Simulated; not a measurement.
Consider GaSb in the zinc blende structure (space group F-43m, No. 216; a = 6.1324 Å). Axes: x, y, z lie along the cube axes.

All numbers come from plane-wave PAW DFT at the r2SCAN level (unnamed code 500 eV), spin-orbit coupling left out.

It is then changed as follows: uniaxial strain ε_xx = −3.22 %, all other strain components held at zero, atoms relaxed at fixed cell.

Q: What happens to the hole mass?

A: The hole mass comes out as 0.029 mₑ along x, 0.24 mₑ across (at Γ).

Q: Predict the new stress.

A: The stress (xx, yy, zz, yz, xz, xy; compression positive) amounts to (2.90, 1.37, 1.37, 0.00, 0.00, 0.00) GPa.

Q: Estimate the effect on the energy relative to the base.

A: The energy increases by 8.3 meV/atom.

With Sb present, leaving out spin-orbit coupling can change the band edges. The levels and masses belong to the bands next to the band gap. Masses are band curvatures over ±0.01 Å⁻¹ around the edge. Whether these cells are dynamically stable was not tested.
